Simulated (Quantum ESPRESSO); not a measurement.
Worked example: self-consistent single point of GeSe (Pnma, 8 atoms in the cell) in Quantum ESPRESSO.

Method of the run: PBE, PSlibrary ultrasoft (PBE) pseudopotentials (plane waves; Quantum ESPRESSO).

The change in words: lattice scaled by 1.03. Reference geometry:
```
GeSe
1.0
   11.27967     0.00000     0.00000
    0.00000     3.79514     0.00000
    0.00000     0.00000     4.67415
Ge Se
4 4
Direct
  0.12910   0.25000   0.11900
  0.87090   0.75000   0.88100
  0.37090   0.75000   0.61900
  0.62910   0.25000   0.38100
  0.84928   0.25000   0.51547
  0.15072   0.75000   0.48453
  0.65072   0.75000   0.01547
  0.34928   0.25000   0.98453
```

Reference input (self-consistent single point, DFT, PBE, plane waves, PSlibrary ultrasoft (PBE) pseudopotentials): ecutwfc = 30 Ry; ecutrho = 180 Ry; occupations = fixed; potentials = {Ge: Ge.pbe-n-rrkjus_psl.1.0.0.UPF, Se: Se.pbe-n-rrkjus_psl.1.0.0.UPF}; K_POINTS = automatic 2 4 3 0 0 0; nbnd = 28; conv_thr = 1e-10 Ry; mixing_beta = 0.7. This run's input differs from it in these lines:

```diff
@@ -24,14 +24,14 @@
 CELL_PARAMETERS angstrom
-  11.2796680000     0.0000000000     0.0000000000
-   0.0000000000     3.7951430000     0.0000000000
-   0.0000000000     0.0000000000     4.6741550000
+  11.6180580000     0.0000000000     0.0000000000
+   0.0000000000     3.9089970000     0.0000000000
+   0.0000000000     0.0000000000     4.8143800000
 ATOMIC_POSITIONS bohr
-Ge    2.7518288936    1.7929452185    1.0511118649
-Ge   18.5636544031    5.3788356553    7.7817609492
-Ge    7.9059127548    5.3788356553    5.4675482719
-Ge   13.4095705420    1.7929452185    3.3653245422
-Se   18.1028136542    1.7929452185    4.5530809495
-Se    3.2126696425    5.3788356553    4.2797918646
-Se   13.8704112908    5.3788356553    0.1366445424
-Se    7.4450720059    1.7929452185    8.6962282716
+Ge    2.8343837506    1.8467334380    1.0826452995
+Ge   19.1205639694    5.5402003140    8.0152143604
+Ge    8.1430901094    5.5402003140    5.6315751295
+Ge   13.8118576107    1.8467334380    3.4662845304
+Se   18.6458979997    1.8467334380    4.6896737189
+Se    3.3090497204    5.5402003140    4.4081859410
+Se   14.2865235804    5.5402003140    0.1407438889
+Se    7.6684241396    1.8467334380    8.9571157709
 K_POINTS automatic
```

Output, abridged:

```
     Self-consistent Calculation

     iteration #  1     ecut=    30.00 Ry     beta= 0.70

     Threshold (ethr) on eigenvalues was too large:
     Diagonalizing with lowered threshold

     total energy              =    -130.47978624 Ry
     estimated scf accuracy    <       0.16719682 Ry

     iteration #  2     ecut=    30.00 Ry     beta= 0.70

     total energy              =    -130.50570172 Ry
     estimated scf accuracy    <       0.17022519 Ry

     iteration #  3     ecut=    30.00 Ry     beta= 0.70

     total energy              =    -130.54065085 Ry
     estimated scf accuracy    <       0.00297523 Ry

   [... 5 blocks of this kind left out ...]

     iteration #  9     ecut=    30.00 Ry     beta= 0.70

     total energy              =    -130.54146779 Ry
     estimated scf accuracy    <          8.2E-09 Ry

     iteration # 10     ecut=    30.00 Ry     beta= 0.70
     End of self-consistent calculation

     highest occupied, lowest unoccupied level (ev):     4.1376    5.1620

!    total energy              =    -130.54146779 Ry
     estimated scf accuracy    <          1.1E-11 Ry

     convergence has been achieved in  10 iterations

     Forces acting on atoms (cartesian axes, Ry/au):

     atom    1 type  1   force =     0.01059505    0.00000000    0.00921574
     atom    2 type  1   force =    -0.01059505    0.00000000   -0.00921574
     atom    3 type  1   force =    -0.01059505    0.00000000    0.00921574
     atom    4 type  1   force =     0.01059505    0.00000000   -0.00921574
     atom    5 type  2   force =    -0.00487314    0.00000000    0.00819818
     atom    6 type  2   force =     0.00487314    0.00000000   -0.00819818
   [... lines left out ...]

     Total force =     0.033950     Total SCF correction =     0.000004

          total   stress  (Ry/bohr**3)                   (kbar)     P=      -26.09
  -0.00017216   0.00000000   0.00000000          -25.33        0.00        0.00
   0.00000000  -0.00015206   0.00000000            0.00      -22.37        0.00
   0.00000000   0.00000000  -0.00020788            0.00        0.00      -30.58

   JOB DONE.
```

The run converged in 10 iterations. Against the reference run the free energy goes up by 10.5 meV/atom, the pressure goes from 1.39 to -2.61 GPa, the largest force goes from 0.267 to 0.361 eV/Å and the gap on the mesh goes from 0.863 to 1.024 eV.

The starting cell comes from a database of computed structures (which also holds hypothetical and non-ambient phases and stackings), without a prior relaxation at this level. Its lattice was rescaled by a random factor within 2.5 % of one. For this run, on top of that: lattice scaled by 1.03.
